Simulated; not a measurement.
**Zinc-blende SrO (model structure): lattice constant a by level of theory**

No measured value is used here.

| level (code) | value (Å) |
|---|---|
| LDA | 5.475 |
| PBE | 5.614 |
| PBEsol | 5.539 |
| r²SCAN | 5.584 |
| HSE06 | 5.575 |

K meshes differ between the levels. The program's density-functional and Hartree–Fock values are scalar-relativistic unless marked +SOC, with PAW data made under PBE.

A model structure was made by putting elements into a prototype or built by hand; it is no filed structure, need not be a known phase, and can be a saddle point held by its symmetry.

The program is a code for electronic structure.
